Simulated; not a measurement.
A set of cells, compared by their work function (top / bottom face where they differ).

Cell A: a slab of W (bcc, Im-3m) cut along (100), 31 atoms, square cell of 6.37 Å (40.5 Å²), symmetry P4mm, 11.8 Å thick under 16 Å of vacuum, in-plane vectors held at the crystal's; planes from bottom to top: W4 × 7 | O2 | Ba; added, foreign or displaced atoms, above the top plane: two times O bound to 5 W at 2.14–2.32 Å; Ba bound to 5 W at 3.46–3.86 Å; spin state with PBE: run without spin, k-point mesh 6×6×1.
```yaml
crystal:
  lattice:
    - [6.36741, 0.00000, 0.00000]
    - [0.00000, 6.36741, 0.00000]
    - [0.00000, 0.00000, 28.01559]
  atoms:
    - { symbol: W, position: [0.00110, 0.99890, 0.29185] }
    - { symbol: W, position: [0.49890, 0.99890, 0.29185] }
    - { symbol: W, position: [0.00110, 0.50110, 0.29185] }
    - { symbol: W, position: [0.49890, 0.50110, 0.29185] }
    - { symbol: W, position: [0.25000, 0.25000, 0.34212] }
    - { symbol: W, position: [0.75000, 0.25000, 0.34209] }
    - { symbol: W, position: [0.25000, 0.75000, 0.34214] }
    - { symbol: W, position: [0.75000, 0.75000, 0.34212] }
    - { symbol: W, position: [0.99961, 0.00039, 0.40033] }
    - { symbol: W, position: [0.50039, 0.00039, 0.40033] }
    - { symbol: W, position: [0.99961, 0.49961, 0.40033] }
    - { symbol: W, position: [0.50039, 0.49961, 0.40033] }
    - { symbol: W, position: [0.25000, 0.25000, 0.45631] }
    - { symbol: W, position: [0.75000, 0.25000, 0.45689] }
    - { symbol: W, position: [0.25000, 0.75000, 0.45644] }
    - { symbol: W, position: [0.75000, 0.75000, 0.45631] }
    - { symbol: W, position: [0.99795, 0.00205, 0.51335] }
    - { symbol: W, position: [0.50205, 0.00205, 0.51335] }
    - { symbol: W, position: [0.99795, 0.49795, 0.51335] }
    - { symbol: W, position: [0.50205, 0.49795, 0.51335] }
    - { symbol: W, position: [0.25000, 0.25000, 0.56790] }
    - { symbol: W, position: [0.75000, 0.25000, 0.57507] }
    - { symbol: W, position: [0.25000, 0.75000, 0.56820] }
    - { symbol: W, position: [0.75000, 0.75000, 0.56790] }
    - { symbol: W, position: [0.02374, 0.97626, 0.62596] }
    - { symbol: W, position: [0.47626, 0.97626, 0.62596] }
    - { symbol: W, position: [0.02374, 0.52374, 0.62596] }
    - { symbol: W, position: [0.47626, 0.52374, 0.62596] }
    - { symbol: O, position: [0.25000, 0.25000, 0.64412] }
    - { symbol: O, position: [0.75000, 0.75000, 0.64412] }
    - { symbol: Ba, position: [0.75000, 0.25000, 0.71282] }
```

Cell B: a slab of W (bcc, Im-3m) cut along (100), 32 atoms, square cell of 6.37 Å (40.5 Å²), symmetry P4mm, 11.8 Å thick under 16 Å of vacuum, in-plane vectors held at the crystal's; planes from bottom to top: W4 × 7 | ScO2 | Ba; added, foreign or displaced atoms, above the top plane: two times O over a hollow with 4 W at 2.66 Å, too far for a normal W–O bond; Sc bound to 4 W at 2.84 Å; Ba bound to 4 W at 3.38 Å; spin state with PBE: run without spin, k-point mesh 6×6×1.
```xyz
32
Lattice="6.3674 0.0000 0.0000 0.0000 6.3674 0.0000 0.0000 0.0000 28.0156" Properties=species:S:1:pos:R:3 pbc="T T T"
W     -0.0003     0.0003     8.1350
W      3.1840     0.0003     8.1350
W     -0.0003     3.1834     8.1350
W      3.1840     3.1834     8.1350
W      1.5919     1.5919     9.5457
W      4.7756     1.5919     9.5434
W      1.5919     4.7756     9.5464
W      4.7756     4.7756     9.5457
W      0.0000     0.0000    11.1749
W      3.1837     0.0000    11.1749
W      0.0000     3.1837    11.1749
W      3.1837     3.1837    11.1749
W      1.5919     1.5919    12.7575
W      4.7756     1.5919    12.7493
W      1.5919     4.7756    12.7524
W      4.7756     4.7756    12.7575
W      0.0023    -0.0023    14.3309
W      3.1814    -0.0023    14.3309
W      0.0023     3.1860    14.3309
W      3.1814     3.1860    14.3309
W      1.5919     1.5919    15.9217
W      4.7756     1.5919    15.9576
W      1.5919     4.7756    15.9695
W      4.7756     4.7756    15.9217
W     -0.0099     0.0099    17.4328
W      3.1936     0.0099    17.4328
W     -0.0099     3.1738    17.4328
W      3.1936     3.1738    17.4328
O      1.5919     1.5919    18.8568
O      4.7756     4.7756    18.8568
Sc     4.7756     1.5919    19.1831
Ba     1.5919     4.7756    19.9470
```

Plane-wave PAW calculations with the program, its default PAW set, cutoff 420 eV, 500 eV for r2SCAN. The structures are at rest with PBE, within the held lattices; other levels are single points on them. Neutral cells; Fermi-Dirac smearing of at most 0.10 eV in the solids, energies taken to zero width. The lattices are those relaxed with PBE, so at other levels the solids can be strained, which adds to the spread. Larger cells are relaxed from a start prepared with the learned potential CHGNet, on a coarser mesh till forces fall under 0.03 eV/Å, which some starts already meet. The starts' symmetry was kept, with no random displacement, so the O atoms couldn't move sideways: B in particular may be a saddle rather than a stable surface. No structure search was made; lower ones may exist. The runs are scalar-relativistic, without spin-orbit coupling. The d electrons get no Hubbard U. Values are for these cell sizes. A dispersion term ran beside these levels; it doesn't touch the electrons. Vacuum level less Fermi level; the slabs are metallic.

Task: Predict the work function (top / bottom face where they differ) (eV) of each cell with PBE.

Result: 
| system | PBE |
|---|---|
| A | 1.96 / 4.11 |
| B | 2.07 / 4.11 |

With PBE the top face's value of B exceeds that of A by 0.11 eV.

Task: And at the other levels?

Result: 
```json
[
 {"system": "A", "r2SCAN": "1.88 / 4.08"},
 {"system": "B", "r2SCAN": "2.08 / 4.08"}
]
```

With r2SCAN the top face's value of B exceeds that of A by 0.2 eV.
